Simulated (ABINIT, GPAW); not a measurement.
An ABINIT input for a self-consistent single point of Te₂Pt (P-3m1, 3 atoms in the cell) (DFT, PBE, plane waves, norm-conserving pseudopotentials (PseudoDojo nc-sr-05 PBE standard)):

```
# Te2Pt, PseudoDojo nc-sr-05 PBE standard
pp_dirpath "./"
pseudos "Te.upf, Pt.upf"
acell 4.0356385609 4.0356385609 5.4631000000 Angstrom
rprim
         1.0000000000   -0.0000000323    0.0000000000
        -0.4999999721    0.8660254199    0.0000000000
         0.0000000000    0.0000000000    1.0000000000
natom 3
ntypat 2
znucl 52 78
typat 1 1 2
xcart
         2.0178193180    1.1649884397    4.1020232660
         0.0000000751    2.3299770095    1.3610767340
         0.0000000000    0.0000000000    0.0000000000
      Angstrom
ecut 1143 eV
occopt 3
tsmear 0.1 eV
nband 33
kptopt 1
ngkpt 9 9 6
nshiftk 1
shiftk 0 0 0
nstep 60
toldfe 1.0e-09
prtwf 0
prtden 0
prtvol 1
enunit 1
```

Task: Give the GPAW input for the same structure, mesh, smearing and functional.

Result: This is the input that was run; spellings and numerical settings could be chosen otherwise.

```python
from ase import Atoms
from ase.units import GPa
from gpaw import GPAW, PW, FermiDirac

atoms = Atoms(['Te', 'Te', 'Pt'],
              cell=[[4.035638, 0.000000, 0.000000],
                    [-2.017819, 3.494966, 0.000000],
                    [0.000000, 0.000000, 5.463100]],
              scaled_positions=[[0.666667, 0.333333, 0.750860],
                                [0.333333, 0.666667, 0.249140],
                                [0.000000, 0.000000, 0.000000]],
              pbc=True)

calc = GPAW(mode=PW(550),
            xc='PBE',
            kpts={'size': (9, 9, 6), 'gamma': True},
            occupations=FermiDirac(0.1),
            nbands=-11,
            symmetry={'symmorphic': False, 'tolerance': 0.0005},
            maxiter=150,
            txt='-')

atoms.calc = calc

energy = atoms.get_potential_energy()
print('Energy (eV):', round(energy, 6))
forces = atoms.get_forces()
print('Forces (eV/Ang):')
print(forces.round(5))
stress = atoms.get_stress()
print('Stress (GPa, Voigt):', (stress / GPa).round(4))
```

Basis settings and potentials, where a program has them, do not carry over. This input uses DFT PBE, plane waves, GPAW PAW datasets PBE (gpaw-data 1.0.1).

The starting cell comes from a database of computed structures (which also holds hypothetical and non-ambient phases and stackings), without a prior relaxation at this level. Its lattice was rescaled by a random factor within 2.5 % of one.
